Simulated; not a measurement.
Consider a (001) superlattice of 6 double layers of BAs and 6 of ZnO (both in the zinc blende type), in-plane lattice that of BAs; at each interface one plane holds the two anions half and half, in a 2x1 pattern; the cell holds O12As12B12Zn12 (ZnO held in this type, which need not be the stable form).

The numbers are results of PBE (plane waves to 420 eV, PAW), not measurements. No spin–orbit coupling; PBE gaps are too small against experiment. Its k-point mesh 4×7×1, Fermi–Dirac width 0.01 eV.

### Question
Predict its period and gap.

### Answer
| Property | Value |
|---|---|
| period | 27.85 Å |
| in-plane lattice vector | 6.802 Å |
| PBE gap of the superlattice over the mesh and listed points off it | closed, bands overlapping by 0.1 eV, a closing that PBE's small gaps can cause |
